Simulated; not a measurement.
System: SiS₂ (Ibam, No. 72). Method: G0W0@PBEsol (plane waves, hard PAW, contour deformation, complete-basis limit).

Numerical settings: largest k mesh 6×6×6 (not extrapolated in the mesh).

Cell (measured lattice):

```xyz
6
Lattice="-2.7820 4.7725 2.7760 2.7820 -4.7725 2.7760 2.7820 4.7725 -2.7760" Properties=species:S:1:pos:R:3 pbc="T T T"
S      1.1618     1.1282     0.0000
S      1.6202     3.6443     2.7760
S      1.6202     5.9007     0.0000
S      1.1618    -1.1282     2.7760
Si     0.0000     0.0000     4.1640
Si     0.0000     0.0000     1.3880
```

Problem. Estimate the band gap that the calculation returns.

Solution. 
- band gap = 4.63 eV (indirect)

Note: the correction to the complete basis was taken at k points off the band edges; cell and atoms aren't relaxed at this level; the gap holds a correction of +0.22 eV to the complete basis, taken at k points off the band edges; the gap is lowered by 0.07 eV for band edges off the mesh, as the parent functional finds them.

The computed numbers hold no vibrational or temperature effects.
